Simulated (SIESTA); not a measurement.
Input and output of a relaxation of cell and atoms for SnSe (Pnma, 8 atoms in the cell) (SIESTA).

Method of the run: SIESTA 5.4.2 with GGA PBE, numerical atomic orbitals DZP, PseudoDojo PBE standard norm-conserving potentials (rewritten from UPF to PSML).

```yaml
crystal:
  lattice:
    - [11.59564, 0.00000, 0.00000]
    - [0.00000, 4.10191, 0.00000]
    - [0.00000, 0.00000, 4.67317]
  atoms:
    - { symbol: Sn, position: [0.61879, 0.75000, 0.37655] }
    - { symbol: Sn, position: [0.38121, 0.25000, 0.62345] }
    - { symbol: Sn, position: [0.88121, 0.25000, 0.87655] }
    - { symbol: Sn, position: [0.11879, 0.75000, 0.12345] }
    - { symbol: Se, position: [0.14855, 0.25000, 0.50918] }
    - { symbol: Se, position: [0.85145, 0.75000, 0.49082] }
    - { symbol: Se, position: [0.35145, 0.75000, 0.00918] }
    - { symbol: Se, position: [0.64855, 0.25000, 0.99082] }
```

Reference input (self-consistent single point, DFT, GGA PBE, numerical atomic orbitals DZP, PseudoDojo PBE standard norm-conserving potentials (rewritten from UPF to PSML)): XC.functional = GGA; XC.authors = PBE; potentials = PseudoDojo PBE standard; PAO.BasisSize = DZP; PAO.EnergyShift = 0.01 Ry; MeshCutoff = 300 Ry; kgrid.MonkhorstPack = 1 3 3; OccupationFunction = FD; ElectronicTemperature = 10 K; MaxSCFIterations = 150; SCF.Mixer.Method = Pulay; SCF.Mixer.Weight = 0.2. This run's input differs from it in these lines:

```diff
@@ -47,2 +47,7 @@
 Diag.ParallelOverK           true
+MD.TypeOfRun                 FIRE
+MD.Steps                     40
+MD.MaxForceTol               0.02 eV/Ang
+MD.VariableCell              true
+MD.MaxStressTol              0.05 GPa
 WriteForces                  true
```

Log, with long lists cut:

```
        iscf     Eharris(eV)        E_KS(eV)     FreeEng(eV)     dDmax    Ef(eV) dHmax(eV)
   scf:    1   -21777.052580   -21769.320520   -21769.320520  0.638215 -3.427309  3.966147
   scf:    2   -21770.829262   -21770.130523   -21770.130523  0.059949 -3.412452  2.618494
   scf:    3   -21770.825498   -21770.578472   -21770.578472  0.096198 -3.566245  0.664951
   scf:    4   -21770.624501   -21770.610149   -21770.610149  0.034631 -3.274798  0.081488
   scf:    5   -21770.612341   -21770.611320   -21770.611320  0.000763 -3.261797  0.050501
   scf:    6   -21770.611719   -21770.612319   -21770.612319  0.003544 -3.256131  0.060203
   scf:    7   -21770.612524   -21770.612591   -21770.612591  0.001082 -3.282019  0.012437
   scf:    8   -21770.612635   -21770.612622   -21770.612622  0.000360 -3.281692  0.001616
   scf:    9   -21770.612623   -21770.612623   -21770.612623  0.000144 -3.281052  0.000396
   scf:   10   -21770.612623   -21770.612623   -21770.612623  0.000013 -3.281114  0.000115
SCF Convergence by DM+H criterion
max |DM_out - DM_in|         :     0.0000128026
max |H_out - H_in|      (eV) :     0.0001154141
SCF cycle converged after 10 iterations

Using DM_out to compute the final energy and forces

siesta: E_KS(eV) =           -21770.6126

siesta: E_KS - E_eggbox =    -21770.6126

siesta: Atomic forces (eV/Ang):
     1   -0.519594   -0.000000    0.480553
   [... lines left out ...]
siesta: Pressure (static):         38.49175254  kBar
siesta: Pressure (total):         38.49175254  kBar
No target stress found, assuming hydrostatic MD.TargetPressure.
Target stress (kBar)
outcell: Cell volume (Ang**3)        :    234.3522
        iscf     Eharris(eV)        E_KS(eV)     FreeEng(eV)     dDmax    Ef(eV) dHmax(eV)
siesta: Pressure (static):         -0.62465536  kBar
siesta: Pressure (total):         -0.62465536  kBar
outcell: Cell volume (Ang**3)        :    234.3522
siesta: FreeEng =    -21771.409792
   [... lines left out ...]
siesta:      7   -0.012649    0.000000   -0.015273
siesta:      8    0.012650   -0.000000    0.015272
siesta: ----------------------------------------
siesta:    Tot   -0.000000    0.000001    0.000000

siesta: Stress tensor (static) (eV/Ang**3):
siesta:     0.000878   -0.000000   -0.000002
siesta:    -0.000000    0.000391    0.000000
siesta:    -0.000002    0.000000   -0.000100

siesta: Constrained stress tensor (static) (eV/Ang**3):
siesta:     0.000878   -0.000000   -0.000002
siesta:    -0.000000    0.000391    0.000000
siesta:    -0.000002    0.000000   -0.000100

siesta: Cell volume =        234.352237 Ang**3

siesta: Pressure (static):
siesta:                Solid            Molecule  Units
siesta:          -0.00000425         -0.00000056  Ry/Bohr**3
siesta:          -0.00038988         -0.00005130  eV/Ang**3
siesta:          -0.62465536         -0.08219852  kBar
```

The relaxation ended unconverged. 

The starting cell comes from a database of computed structures (which also holds hypothetical and non-ambient phases and stackings), without a prior relaxation at this level. Its lattice was rescaled by a random factor within 2.5 % of one. Values carry the incompleteness of an atom-centred basis. When the run stopped at its step limit, the long axis had grown by 11 % and the third axis had shrunk from 4.67 to 4.22 Å. With forces and stress still above their thresholds and a coarse 1 × 3 × 3 k-mesh, this cell shape is not a converged PBE result and doesn't show how well PBE binds the layers.

Cost on one core of a shared machine: roughly 20 min.
